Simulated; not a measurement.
Input:

```yaml
crystal:
  lattice:
    - [3.54678, 0.00000, 0.00000]
    - [-1.77339, 3.07160, 0.00000]
    - [0.00000, 0.00000, 14.49271]
  atoms:
    - { symbol: Te, position: [0.33333, 0.66667, 0.12635] }
    - { symbol: Mo, position: [0.00000, 0.00000, 0.25000] }
    - { symbol: Te, position: [0.33333, 0.66667, 0.37365] }
    - { symbol: Te, position: [0.66667, 0.33333, 0.62635] }
    - { symbol: Mo, position: [0.00000, 0.00000, 0.75000] }
    - { symbol: Te, position: [0.66667, 0.33333, 0.87365] }
```

This is a hypothetical stacking of MoTe2 layers, with Mo above Mo; it lies higher in energy than the usual 2H stacking at this level. No spin polarisation.

Calculations: r2SCAN+rVV10, PAW, 500 eV (no spin-orbit coupling). Settings: 11×11×3 k-points, 0.05 eV Fermi–Dirac smearing.

### Question
Predict the gap character, band gap and width of the top valence band.

### Answer
* **Gap character (in this cell's own zone, which can be folded)**: indirect, Γ → K–Γ (40 % along)
* **Band gap**: 1.01 eV
* **Width of the top valence band**: 0.94 eV

With Te present, leaving out spin-orbit coupling can shift gaps and masses markedly. Relaxations can't break the symmetry they start with, and stability against distortions was not tested.
